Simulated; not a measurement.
Input:

Host crystal: rock-salt TiC, a metal or without a clear band gap (PBE).

End structure of Au on the 1x1 (100) surface of rock-salt TiC (cut with top plane C + Ti), one in a 2x2 cell, started at the site 'bridge C-Ti (span 2.2 Å)':

```xyz
33
Lattice="6.1278 0.0000 0.0000 0.0000 6.1278 0.0000 0.0000 0.0000 25.5000" Properties=species:S:1:pos:R:3 pbc="T T T"
C      0.0000     0.0000     9.4610
C      0.0000     3.0639     9.4610
C      3.0639     0.0000     9.4610
C      3.0639     3.0639     9.4610
Ti     1.5320     1.5320     9.5815
Ti     1.5320     4.5959     9.5815
Ti     4.5959     1.5320     9.5815
Ti     4.5959     4.5959     9.5815
C      1.5320     1.5320    11.6665
C      1.5320     4.5959    11.6665
C      4.5959     1.5320    11.6665
C      4.5959     4.5959    11.6665
Ti     0.0000     0.0000    11.6842
Ti     0.0000     3.0639    11.6842
Ti     3.0639     0.0000    11.6842
Ti     3.0639     3.0639    11.6842
C      0.0022     0.0022    13.8409
C      0.0020     3.0620    13.8409
C      3.0620     0.0020    13.8409
C      3.0621     3.0621    13.8408
Ti     1.5317     1.5317    13.8025
Ti     1.5320     4.5960    13.8152
Ti     4.5960     1.5320    13.8152
Ti     4.5959     4.5959    13.7993
C      1.5338     1.5338    16.0492
C      1.5324     4.5959    16.0246
C      4.5959     1.5324    16.0246
C      4.5967     4.5967    16.0397
Ti    -0.0200    -0.0200    15.9181
Ti    -0.0195     3.0844    15.9174
Ti     3.0844    -0.0195    15.9174
Ti     3.0839     3.0839    15.9167
Au     1.5086     1.5086    18.1019
```

Model: 33-atom slab, 6.6 Å thick at the start under the adsorbate (thin: gaps and levels are the slab's own), 5x5x1 mesh, Fermi-Dirac 0.1 eV, dipole correction, 16 atoms held, the rest relaxed; symmetry of the start imposed; no spin, no spin-orbit, no U, no dispersion correction. At the end it is bonded to C + 4 Ti. In PBE it is, or lies within 0.03 eV of, the lowest of the starts that converged.

A negative adsorption energy means that the adsorbate is more stable on the surface than in its reference.

Q: Predict the work function of the top face from PBE.

A: 4.00 eV

Q: Predict the change of the work function from PBE.

A: -0.45 eV

Q: Give the adsorption energy against an atom of fcc Au at the level PBE.

A: 24.9 kcal/mol

Q: Estimate the change of the step from the bottom to the top vacuum level, against the clean slab that PBE returns for this input.

A: -0.42 eV
